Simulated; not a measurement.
Take Sr in the fcc (Cu type) structure (space group Fm-3m, No. 225; a = 5.9225 Å) as the base. Axes: x, y, z lie along the cube axes.

Computed with PBEsol (plane waves to 420 eV, PAW, without spin-orbit coupling).

Perturbation: every lattice vector is stretched by 2.00 %, atoms relaxed at fixed cell.

Predict the stress tensor and what it implies for the stiffness.

Stress of the strained cell less that of the base (GPa, compression positive):
```
   -0.7     0.0     0.0
    0.0    -0.7     0.0
    0.0     0.0    -0.7
```

Then B = −ΔP/(ΔV/V₀) with ΔV/V₀ = 0.0612 gives secant stiffness values (nonlinear terms included at this strain): B ≈ 11 GPa.

As a check, the harmonic strain energy −½ V₀ Δσ:ε is 6.4 meV/atom; the computed energy rise is 6.8 meV/atom.

Stability against distortions was not tested.

The program is a code for electronic structure.
